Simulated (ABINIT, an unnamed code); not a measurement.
An unnamed-code input for a self-consistent single point of GaN (F-43m, 2 atoms in the cell) (DFT, PBE, plane waves, PAW files):

Unnamed-code input:
```yaml
crystal:
  lattice:
    - [0.000000, 2.301950, 2.301950]
    - [2.301950, 0.000000, 2.301950]
    - [2.301950, 2.301950, 0.000000]
  atoms:
    - { symbol: Ga, position: [0.000000, 0.000000, 0.000000] }
    - { symbol: N, position: [0.750000, 0.750000, 0.750000] }
kpoints:
  mp_grid:
    grid: [6, 6, 6]
hamiltonian:
  xc: pbe
  pseudopotentials:
    paw: { folder: ./paw }
    kind: paw
scf:
  occupations:
    method: fixed
output:
  forces: true
  eigenvalues: true
  stress: true
```

### Question
Write the same calculation as an input for ABINIT.

### Answer
This is the input that was run; spellings and numerical settings could be chosen otherwise.

```
# GaN, PseudoDojo nc-sr-05 PBE standard
pp_dirpath "./"
pseudos "Ga.upf, N.upf"
acell 3*1.0
rprim
        -0.0000000000    4.3500550526    4.3500550526
         4.3500550526    0.0000000000    4.3500550526
         4.3500550526    4.3500550526    0.0000000000
natom 2
ntypat 2
znucl 31 7
typat 1 2
xred
         0.0000000000    0.0000000000    0.0000000000
         0.7500000000    0.7500000000    0.7500000000
ecut 42
occopt 1
nband 11
kptopt 1
ngkpt 6 6 6
nshiftk 1
shiftk 0 0 0
nstep 100
tolvrs 1.0e-12
prtwf 0
prtden 0
prtvol 1
```

Basis settings and potentials, where a program has them, do not carry over. This input uses DFT, PBE, plane waves, norm-conserving pseudopotentials (PseudoDojo nc-sr-05 PBE standard). Both were run: pressure -6.05 GPa in the unnamed code and -5.69 in ABINIT; gap on the mesh 1.309 eV in the unnamed code and 1.341 in ABINIT. The unnamed code's pressure is the one without its finite-basis correction.

On the unnamed code: the starting cell comes from a database of computed structures (which also holds hypothetical and non-ambient phases and stackings), without a prior relaxation at this level. Its lattice was rescaled by a random factor within 2.5 % of one. With a pressure of about -6 GPa the cell is away from its equilibrium volume at this level.

On ABINIT: the starting cell comes from a database of computed structures (which also holds hypothetical and non-ambient phases and stackings), without a prior relaxation at this level. Its lattice was rescaled by a random factor within 2.5 % of one. With a pressure of about -6 GPa the cell is away from its equilibrium volume at this level.
